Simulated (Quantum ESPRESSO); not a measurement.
## Worked example: self-consistent single point of LaRh₂ (Fd-3m, 6 atoms in the cell) in Quantum ESPRESSO

Level of theory: LDA (PZ), GBRV 1.5 ultrasoft (LDA) pseudopotentials (plane waves; Quantum ESPRESSO).

The input file:

```fortran
&CONTROL
    calculation = 'scf',
    prefix = 'scf',
    outdir = './tmp',
    pseudo_dir = './',
    tprnfor = .true.,
    tstress = .true.,
/
&SYSTEM
    ibrav = 0,
    nat = 6,
    ntyp = 2,
    ecutwfc = 40,
    ecutrho = 320,
    occupations = 'smearing',
    smearing = 'marzari-vanderbilt',
    degauss = 0.0099958,
/
&ELECTRONS
    conv_thr = 1.0d-10,
    mixing_beta = 0.4,
/
ATOMIC_SPECIES
La   138.9055  la_lda_v1.uspp.F.UPF
Rh   102.9055  rh_lda_v1.4.uspp.F.UPF
ATOMIC_POSITIONS {angstrom}
La    5.7425850000    5.7425850000    5.7425850000
La    3.8283900000    3.8283900000    3.8283900000
Rh    2.8712925000    2.8712925000    0.9570975000
Rh    2.8712925000    0.9570975000    2.8712925000
Rh    0.9570975000    0.9570975000    0.9570975000
Rh    0.9570975000    2.8712925000    2.8712925000
K_POINTS {automatic}
7 7 7  0 0 0
CELL_PARAMETERS {angstrom}
   0.0000000000     3.8283900000     3.8283900000
   3.8283900000     0.0000000000     3.8283900000
   3.8283900000     3.8283900000     0.0000000000
```

The program printed (abridged):

```
     Message from routine setup:
     using ibrav=0 with symmetry is DISCOURAGED, use correct ibrav instead
     G-vector sticks info
     --------------------
     sticks:   dense  smooth     PW     G-vecs:    dense   smooth      PW
     Sum        2299    1159    349                73001    25893    4111

     bravais-lattice index     =            0
     lattice parameter (alat)  =      10.2313  a.u.
     unit-cell volume          =     757.3125 (a.u.)^3
     number of atoms/cell      =            6
     number of atomic types    =            2
     number of electrons       =        82.00
     number of Kohn-Sham states=           49
     kinetic-energy cutoff     =      40.0000  Ry
     charge density cutoff     =     320.0000  Ry
     scf convergence threshold =      1.0E-10
     mixing beta               =       0.4000
     number of iterations used =            8  plain     mixing
     Exchange-correlation=  SLA  PZ   NOGX NOGC
                           (   1   1   0   0   0   0   0)

     crystal axes: (cart. coord. in units of alat)
               a(1) = (   0.000000   0.707107   0.707107 )
               a(2) = (   0.707107   0.000000   0.707107 )
               a(3) = (   0.707107   0.707107   0.000000 )

     reciprocal axes: (cart. coord. in units 2 pi/alat)
               b(1) = ( -0.707107  0.707107  0.707107 )
               b(2) = (  0.707107 -0.707107  0.707107 )
               b(3) = (  0.707107  0.707107 -0.707107 )

     ./la_lda_v1.uspp.F.UPF
     Pseudo is Ultrasoft + core correction, Zval = 11.0
     Using radial grid of  995 points,  8 beta functions with:
     Q(r) pseudized with  8 coefficients,  rinner =    1.700   1.700   1.700
                                                       1.700   1.700   1.700
                                                       1.700

     ./rh_lda_v1.4.uspp.F.UPF
     Pseudo is Ultrasoft + core correction, Zval = 15.0
     Using radial grid of  969 points,  7 beta functions with:
     Q(r) pseudized with  8 coefficients,  rinner =    1.200   1.200   1.200
                                                       1.200   1.200

     atomic species   valence    mass     pseudopotential
     La               11.00   138.90550     La( 1.00)
     Rh               15.00   102.90550     Rh( 1.00)

     48 Sym. Ops., with inversion, found (24 have fractional translation)

   Cartesian axes

     site n.     atom                  positions (alat units)
         1        La     tau(   1) = (   1.0606602   1.0606602   1.0606602  )
         2        La     tau(   2) = (   0.7071068   0.7071068   0.7071068  )
         3        Rh     tau(   3) = (   0.5303301   0.5303301   0.1767767  )
         4        Rh     tau(   4) = (   0.5303301   0.1767767   0.5303301  )
         5        Rh     tau(   5) = (   0.1767767   0.1767767   0.1767767  )
         6        Rh     tau(   6) = (   0.1767767   0.5303301   0.5303301  )

     number of k points=    20  Marzari-Vanderbilt smearing, width (Ry)=  0.0100
                       cart. coord. in units 2pi/alat
        k(    1) = (   0.0000000   0.0000000   0.0000000), wk =   0.0058309
        k(    2) = (   0.1010153   0.1010153  -0.1010153), wk =   0.0466472
        k(    3) = (   0.2020305   0.2020305  -0.2020305), wk =   0.0466472
   [... 17 lines left out ...]

     Dense  grid:    73001 G-vectors     FFT dimensions: (  60,  60,  60)

     Smooth grid:    25893 G-vectors     FFT dimensions: (  48,  48,  48)

     Initial potential from superposition of free atoms

     starting charge      79.9424, renormalised to      82.0000

     negative rho (up, down):  3.891E-01 0.000E+00

     Self-consistent Calculation

     iteration #  1     ecut=    40.00 Ry     beta= 0.40
     Davidson diagonalization with overlap
     ethr =  1.00E-02,  avg # of iterations =  2.0

     negative rho (up, down):  3.366E-01 0.000E+00

     total energy              =    -887.51385482 Ry
     estimated scf accuracy    <       5.86714707 Ry

     iteration #  2     ecut=    40.00 Ry     beta= 0.40
     Davidson diagonalization with overlap
     ethr =  7.16E-03,  avg # of iterations =  5.7

     negative rho (up, down):  3.390E-01 0.000E+00

     total energy              =    -889.46067501 Ry
     estimated scf accuracy    <       8.29945754 Ry

     iteration #  3     ecut=    40.00 Ry     beta= 0.40
     Davidson diagonalization with overlap
     ethr =  7.16E-03,  avg # of iterations =  2.0

     negative rho (up, down):  3.324E-01 0.000E+00

     total energy              =    -890.46940142 Ry
     estimated scf accuracy    <       0.79098808 Ry

   [... 16 blocks of this kind left out ...]

     iteration # 20     ecut=    40.00 Ry     beta= 0.40
     Davidson diagonalization with overlap
     ethr =  1.97E-12,  avg # of iterations =  4.0

     negative rho (up, down):  3.350E-01 0.000E+00

     total energy              =    -890.09215994 Ry
     estimated scf accuracy    <          1.0E-09 Ry

     iteration # 21     ecut=    40.00 Ry     beta= 0.40
     Davidson diagonalization with overlap
     ethr =  1.24E-12,  avg # of iterations =  3.8

     negative rho (up, down):  3.350E-01 0.000E+00

     End of self-consistent calculation

          k = 0.0000 0.0000 0.0000 (  3287 PWs)   bands (ev):

   -28.7916 -28.4564 -28.4564 -28.4564 -28.3366 -28.3366 -28.1414 -28.1414
   -28.1414 -28.1328 -28.1328 -28.1328 -14.9040 -14.4028   0.9952   0.9952
     0.9952   2.0050   2.0050   2.0050  11.3606  12.9949  13.0378  13.0378
    13.0378  14.0499  14.0499  14.9060  14.9060  14.9060  16.5699  16.5699
    16.5699  16.6945  16.6945  16.7454  16.7454  16.7454  16.8123  16.8123
    18.6167  18.6167  18.6167  18.8051  18.8051  18.8051  19.2005  19.9860
    20.0199

          k = 0.1010 0.1010-0.1010 (  3239 PWs)   bands (ev):

   -28.7735 -28.4533 -28.4483 -28.4483 -28.3321 -28.3321 -28.1639 -28.1494
   -28.1494 -28.1373 -28.1373 -28.1327 -14.8851 -14.4222   0.9792   0.9792
     1.0071   1.9819   2.0284   2.0284  11.5588  13.1061  13.1304  13.1304
    13.2346  14.1092  14.1092  14.7272  14.7846  14.7846  16.2572  16.2572
    16.4162  16.5848  16.5848  16.7106  16.7797  16.7797  17.2439  17.2439
    18.1181  18.1476  18.1476  18.5161  18.8053  19.1656  19.1656  19.8610
    19.8610

   [... 18 blocks of this kind left out ...]

     the Fermi energy is    17.4687 ev

!    total energy              =    -890.09215994 Ry
     estimated scf accuracy    <          2.2E-12 Ry
     smearing contrib. (-TS)   =       0.00055411 Ry
     internal energy E=F+TS    =    -890.09271404 Ry

     The total energy is F=E-TS. E is the sum of the following terms:
     one-electron contribution =    -198.05955404 Ry
     hartree contribution      =     161.52984516 Ry
     xc contribution           =    -217.43911327 Ry
     ewald contribution        =    -636.12389189 Ry

     convergence has been achieved in  21 iterations

     negative rho (up, down):  3.350E-01 0.000E+00

     Forces acting on atoms (cartesian axes, Ry/au):

     atom    1 type  1   force =     0.00000000    0.00000000    0.00000000
   [... zero for the other atoms too ...]

     Total force =     0.000000     Total SCF correction =     0.000000

     negative rho (up, down):  3.350E-01 0.000E+00
          total   stress  (Ry/bohr**3)                   (kbar)     P=      -87.19
  -0.00059268  -0.00000000  -0.00000000          -87.19       -0.00       -0.00
  -0.00000000  -0.00059268  -0.00000000           -0.00      -87.19       -0.00
  -0.00000000  -0.00000000  -0.00059268           -0.00       -0.00      -87.19

   JOB DONE.
```

The run converged in 21 iterations.

The starting cell comes from a database of computed structures (which also holds hypothetical and non-ambient phases and stackings), without a prior relaxation at this level. Spin polarisation is off. With a pressure of about -9 GPa the cell is away from its equilibrium volume at this level.

Cost on one core of a shared machine: roughly 6 min.
